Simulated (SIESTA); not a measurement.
**Sensitivity of a calculation on KSr3 (Pm-3m, 4 atoms in the cell) to its settings**

```
KSr3
1.0
    6.15230     0.00000     0.00000
    0.00000     6.15230     0.00000
    0.00000     0.00000     6.15230
K Sr
1 3
Direct
  0.00000   0.00000   0.00000
  0.50000   0.00000   0.50000
  0.00000   0.50000   0.50000
  0.50000   0.50000   0.00000
```

Base run A: GGA PBEsol, numerical atomic orbitals TZP, PseudoDojo PBEsol standard norm-conserving potentials (rewritten from UPF to PSML) (SIESTA), self-consistent single point.

Its settings: XC.functional = GGA; XC.authors = PBEsol; potentials = PseudoDojo PBEsol standard; PAO.BasisSize = TZP; PAO.EnergyShift = 0.01 Ry; MeshCutoff = 400 Ry; kgrid.MonkhorstPack = 6 6 6; OccupationFunction = MP; OccupationMPOrder = 1; ElectronicTemperature = 100 meV; MaxSCFIterations = 150; SCF.Mixer.Method = Broyden; SCF.Mixer.Weight = 0.2; SCF.Mixer.History = 8; SCF.DM.Tolerance = 1.0E-04.

The starting cell comes from a database of computed structures (which also holds hypothetical and non-ambient phases and stackings), without a prior relaxation at this level. Values carry the incompleteness of an atom-centred basis.

ΔF is the free energy per atom less that of run A. A dash stands where there is no value to compare (another energy zero or no entropy term, no result, no spin, no clean gap, or a mesh too coarse for one). Absolute energies have different zeros for different potentials, functionals, Hubbard and dispersion terms and are not compared across them.

Runs:
- B: 2 x 1 x 1 supercell, mesh divided to match; kgrid.MonkhorstPack: 6 6 6 → 3 6 6
- C: kgrid.MonkhorstPack: 6 6 6 → 7 7 7; ElectronicTemperature: 100 meV → 30 meV
- D: MeshCutoff: 400 Ry → 200 Ry
- E: kgrid.MonkhorstPack: 6 6 6 → 9 9 9
- F: OccupationMPOrder: 1 → 3
- G: MaxSCFIterations: 150 → 300; SCF.Mixer.Weight: 0.2 → 0.1; SCF.Mix: default → Hamiltonian
- H: PAO.BasisSize: TZP → SZP

| run | ΔF (meV/atom) | pressure (GPa) | k-points | valence electrons |
|---|---|---|---|---|
| A | 0.00 | 1.52 | 132 | 39 |
| B | 0.00 | 1.53 | 65 | 78 |
| C | 3.3 | 1.53 | 172 | 39 |
| D | -0.12 | 1.52 | 132 | 39 |
| E | 1.31 | 1.54 | 365 | 39 |
| F | -0.07 | 1.52 | 132 | 39 |
| G | 0.00 | 1.52 | 132 | 39 |
| H | see below | 1.76 | 132 | 39 |

Run E against A: The free energy goes up by 1.3 meV/atom and the pressure hardly changes (1.52 to 1.54 GPa).

Run H against A: The smaller basis raises the free energy from -3603.4897 to -3603.2505 eV per cell of 4 atoms (same potentials and functional, so the two compare directly), and the pressure goes from 1.52 to 1.76 GPa.
